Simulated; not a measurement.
**Ga3Co: pressure series**

Consider Ga₃Co (space group P4_2/mnm, No. 136; non-magnetic).

```yaml
crystal:
  lattice:
    - [6.16845, 0.00000, 0.00000]
    - [0.00000, 6.16845, 0.00000]
    - [0.00000, 0.00000, 6.36093]
  atoms:
    - { symbol: Ga, position: [0.50000, 0.00000, 0.00000] }
    - { symbol: Ga, position: [0.50000, 0.00000, 0.50000] }
    - { symbol: Ga, position: [0.00000, 0.50000, 0.50000] }
    - { symbol: Ga, position: [0.00000, 0.50000, 0.00000] }
    - { symbol: Ga, position: [0.65214, 0.34786, 0.74435] }
    - { symbol: Ga, position: [0.34786, 0.65214, 0.25565] }
    - { symbol: Ga, position: [0.15214, 0.15214, 0.24435] }
    - { symbol: Ga, position: [0.84786, 0.84786, 0.75565] }
    - { symbol: Ga, position: [0.34786, 0.65214, 0.74435] }
    - { symbol: Ga, position: [0.65214, 0.34786, 0.25565] }
    - { symbol: Ga, position: [0.84786, 0.84786, 0.24435] }
    - { symbol: Ga, position: [0.15214, 0.15214, 0.75565] }
    - { symbol: Co, position: [0.84610, 0.15390, 0.00000] }
    - { symbol: Co, position: [0.15390, 0.84610, 0.00000] }
    - { symbol: Co, position: [0.34610, 0.34610, 0.50000] }
    - { symbol: Co, position: [0.65390, 0.65390, 0.50000] }
```

Cell and atoms are relaxed at each pressure.

Computed with PBEsol, scalar-relativistic without spin-orbit coupling.

| P (GPa) | V (Å³/atom) |
|---|---|
| -1.99 | 15.406 |
| -0.99 | 15.262 |
| 0.30 | 15.088 |
| 0.70 | 15.036 |
| 1.50 | 14.935 |
| 3.01 | 14.756 |
| 5.00 | 14.534 |
| 7.49 | 14.280 |
| 10.01 | 14.049 |

A third-order Birch–Murnaghan fit to these points gives V₀ = 15.13 Å³/atom, B₀ = 114 GPa and B₀′ = 4.7. At pressure 10 GPa the volume is 92.9 % of V₀.

Load acts through the strain it causes; cell and atoms are relaxed under it. Whether these cells are dynamically stable was not tested. Competing high-pressure phases were not computed. Starting moments died away, wholly or in part, for the base; another magnetic solution may exist. All final runs are without spin polarisation.
